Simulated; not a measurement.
Data:

```xyz
2
Lattice="0.0058 2.2739 2.2659 2.2739 0.0058 2.2659 2.2797 2.2797 0.0000" Properties=species:S:1:pos:R:3 pbc="T T T"
B      0.0000     0.0000     0.0009
P      1.1399     1.1399     1.1321
```

The numbers are results of r2SCAN with spin-orbit coupling, rigid bands (plane waves, PAW), not measurements. Condition of this run: uniaxial stress along [110] of -2 GPa (compression positive) (the target of the relaxation). How the cell was made: cell and atoms relaxed with r2SCAN, then loaded as said.

Task: What conductivity effective mass do dilute holes have at 300 K?

Result: 0.39 (x), 0.39 (y), 0.40 (z) mₑ.

Task: What conductivity effective mass do dilute electrons have at 300 K?

Result: 0.26 (x), 0.26 (y), 0.67 (z) mₑ.

Task: And the band gap?

Result: 1.35 eV at this level; semilocal functionals usually fall short of the measured gap.

Rigid bands, one relaxation time for all states, no polarons. The masses are given along the cubic axes, and x and y aren't principal axes under this stress: the conductivity tensor also has an xy part, larger for holes, which makes holes heavier along [110] than along [1-10]. So the near-equal hole masses don't mean isotropic transport.
